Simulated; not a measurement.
Start from GaSe in the beta-GaS type structure (space group P6_3/mmc, No. 194; layered, stacked along the Cartesian z axis).

```xyz
8
Lattice="3.7530 0.0000 0.0000 -1.8765 3.2502 0.0000 0.0000 0.0000 16.1176" Properties=species:S:1:pos:R:3 pbc="T T T"
Ga     0.0000     2.1668     2.8135
Ga     1.8765     1.0834    10.8723
Ga     1.8765     1.0834    13.3042
Ga     0.0000     2.1668     5.2453
Se     0.0000     2.1668     9.7135
Se     1.8765     1.0834     1.6547
Se     1.8765     1.0834     6.4041
Se     0.0000     2.1668    14.4630
```

Computed with an electronic-structure code, r2SCAN+rVV10, PAW, cutoff 500 eV, no spin-orbit coupling, earlier PAW set.

Base values:

```
Item                   Value
-------------------  -------
Smallest direct gap  1.47 eV
Band gap             1.47 eV
```

Modification: a free-standing slab of 3 layers (12 atoms, 4 a layer) is cut normal to the stacking axis, with 15 Å of vacuum and the in-plane cell relaxed.

Problem. What does the calculation give for the smallest direct gap after the change?

Solution. The smallest direct gap goes up by 0.40 eV, from 1.47 eV to 1.87 eV.

Problem. What happens to the gap character?

Solution. The gap character is indirect, K–Γ (90 % along) → Γ.

Problem. How does this affect the band gap?

Solution. The band gap rises by 0.39 eV, from 1.47 eV to 1.86 eV.

Stability against distortions was not tested. Labels are those of the standard path for the cell's own space group.
